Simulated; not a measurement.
We consider CsCl-type PdIn, described by PBEsol (PAW).

Run with plane-wave cutoff 520 eV, 20×20×20 k mesh, Fermi–Dirac smearing of the program's default width, scalar-relativistic PAW data made under PBE.

Computed at the level's own relaxed cell.

Hill averages of the elastic tensor: K = 136.2 GPa, G = 33.8 GPa. Volume 17.118 Å³/atom, mean atomic mass 110.619 u.

Work out the density, the sound velocities of a polycrystal and the elastic Debye temperature, and Pugh's ratio at this level.

ρ = 1.66054 × 110.619/17.118 = 10.731 g/cm³. v_l = √[(K + 4G/3)/ρ] = 4.110 km/s and v_t = √(G/ρ) = 1.775 km/s. The mean follows from 3/v_m³ = 1/v_l³ + 2/v_t³: v_m = 2.005 km/s. Θ_D = (ħ/k_B) v_m (6π²/V)^(1/3) = 76.38 K Å s/km × 2.005 × 1.5124 Å⁻¹ = 232 K, counting all atoms of the cell. K/G = 4.03, to be set beside Pugh's rough bound of 1.75 between brittle and ductile metals.
